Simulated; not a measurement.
**Pulling apart rock-salt TiC on a (100) plane**

A periodic column of 12 atoms of rock-salt TiC on a (100) plane, 13.0 Å high with a cross-section of 9.39 Å², is opened rigidly by δ between two planes (CTi and CTi) that lie 2.17 Å apart in the crystal; no atom relaxes. E is the energy per area over the closed crystal. It reaches 3.54 J/m² at δ = 3.5 Å and 3.554 J/m² at 7 Å, which is taken as W, the work of separation into unrelaxed faces. Rose's binding relation, made for metals, has E = W·[1 - (1 + t)·exp(-t)] with t = δ/λ, so each row gives a t, and t should be a line through zero in δ. At large t a small error in W moves t much: 1 % in W is about 0.05 at t = 3. Level of theory: PBE (plane waves to 420 eV, PAW). All rows share a 14×14×4 k mesh and Fermi-Dirac smearing of 0.1 eV (energies taken to zero smearing), without spin polarisation or spin-orbit coupling.

| δ (Å) | t | E (J/m²) |
|---|---|---|
| 0.30 | 0.70 | 0.550 |
| 0.45 | 1.05 | 1.000 |
| 0.60 | 1.40 | 1.449 |
| 0.80 | 1.87 | 1.983 |
| 1.00 | 2.34 | 2.413 |
| 1.70 | ? | ? |

The 5 complete rows are fitted with a straight line, t against δ. With u = δ - 0.63, the rows have u = -0.33000, -0.18000, -0.03000, 0.17000, 0.37000. Means: u 0, t 1.472. About the means, the sum of products is 0.72170 and the sum of squares of u is 0.30800; the slope is their ratio. Least squares gives t = 1.472 + 2.343·u. Residuals (row less fit): 0.001, 0.000, -0.002, 0.000, 0.001; standard error 0.001 (degrees of freedom: 3). The slope gives λ = 0.43 Å, and the line's value at δ = 0 is 0.00, where the relation has zero. The relation's largest opening stress is W/(e·λ) = 3.554/(2.718 × 0.43) × 10 = 30 GPa; the steepest step between computed openings has 30 GPa.

Estimate the missing t (δ = 1.70); what did the run itself give?

u = 1.07000, so t = 1.472 + 2.343 × 1.07000 = 3.979. The calculation gives 3.98, which the fit meets to the printed digits. The row lies outside the fitted rows, so this is an extrapolation.

 Openings of 0.15, 1.3, 2.2 and 2.8 Å were run too and aren't shown. Only series are tabulated where E rises all the way to W of 0.6 J/m² or more and the shown t lie near a line through zero, so the table doesn't show how often the relation holds.

In energy, the predicted t means E = 3.554 × [1 - (1 + 3.98)·exp(-3.98)] = 3.22 J/m², against 3.22 J/m² from the run.

Each row is one calculation, so residuals can be the form's limits or numerical noise.
